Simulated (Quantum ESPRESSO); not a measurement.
**Convergence with the plane-wave cutoff for LuTl₃ (P4mm, 4 atoms in the cell)**

```
LuTl3
1.0
    4.70204     0.00000     0.00000
    0.00000     4.70204     0.00000
    0.00000     0.00000     4.70204
Lu Tl
1 3
Cartesian
  0.00000   0.00000   0.05000
  0.00000   2.35102   2.35102
  2.35102   0.00000   2.35102
  2.35102   2.35102   0.00000
```

Base method: PBEsol, SSSP 1.1.2 efficiency (PBE) pseudopotentials (plane waves; Quantum ESPRESSO).

Base settings: ecutwfc = 50 Ry; ecutrho = 400 Ry; occupations = smearing; smearing = fermi-dirac; degauss = 0.0073499 Ry; input_dft = pbesol; potentials = {Lu: Lu.GGA-PBE-paw-v1.0.UPF, Tl: Tl_pbe_v1.2.uspp.F.UPF}; K_POINTS = automatic 3 3 3 0 0 0; conv_thr = 1e-10 Ry; mixing_beta = 0.3.

The count of work is k-points × plane waves × bands × iterations; it is no time. Core times come from one kind of shared machine, to one figure; runs under 30 s give none.

**The plane-wave cutoff**

Moved along: ecutrho.

The mesh stays at the base's, so the ladder's end is converged at best in this setting alone.

Only quantities that move along the ladder and can be compared are tabulated.

```csv
ecutwfc,free energy less the last step's (meV/atom),pressure (GPa),largest difference of a force vector from the last step's (eV/Å),count of work / last,core time / last (rough)
17.5 Ry,2441.77,-67.22,0.073,0.14,0.2
20 Ry,1032.10,-30.88,0.020,0.18,0.2
22 Ry,505.39,-16.66,0.007,0.22,0.2
28 Ry,157.69,-1.95,0.000,0.32,0.2
50 Ry,13.97,-1.42,0.000,0.81,0.9
60 Ry,0.00,-1.75,0.000,1.0,1
```

Coarsest ecutwfc that holds the forces within 0.005 eV/Å of the last step, with all finer ones: 28 Ry, at 0.32 of the last step's count of work and about 0.2 of the last step's time; the step before is off by 0.007 eV/Å.

Coarsest ecutwfc that holds the pressure within 1 GPa of the last step, with all finer ones: 28 Ry, at 0.32 of the last step's count of work and about 0.2 of the last step's time; the step before is off by 15 GPa.

Coarsest ecutwfc that holds the free energy within 5 meV/atom: not settled: the last two steps still differ by 14 meV/atom, over half the tolerance, so the ladder does not show it.

At the lowest cutoff the pressure lies 65.5 GPa under the last step's, the usual sign of Pulay stress in an incomplete plane-wave basis.

**The cutoff at further steps, with the SSSP precision set**

Level: DFT, PBEsol, plane waves, SSSP 1.1.2 precision (PBE) pseudopotentials.

Moved along: ecutrho.

The mesh stays at the base's, so the ladder's end is converged at best in this setting alone.

Only quantities that move along the ladder and can be compared are tabulated.

| ecutwfc | free energy less the last step's (meV/atom) | pressure (GPa) | count of work / last | core time / last (rough) |
|---|---|---|---|---|
| 29 Ry | 161.78 | -1.67 | 0.24 | 0.4 |
| 46 Ry | 22.22 | -1.48 | 0.49 | 0.6 |
| 55 Ry | 16.37 | -1.75 | 0.64 | 0.7 |
| 78 Ry | 0.00 | -1.46 | 1.0 | 1 |

Coarsest ecutwfc that holds the pressure within 0.1 GPa: not settled: the last two steps still differ by 0.30 GPa, over half the tolerance, so the ladder does not show it.

Coarsest ecutwfc that holds the free energy within 5 meV/atom: not settled: the last two steps still differ by 16 meV/atom, over half the tolerance, so the ladder does not show it.

On the base run: the starting cell comes from a database of computed structures (which also holds hypothetical and non-ambient phases and stackings), without a prior relaxation at this level. Its lattice was rescaled by up to half a per cent. One atom was moved a little off its site on purpose. Without a gap this mesh is coarse (it stands for a supercell whose shortest vector is 14 Å).
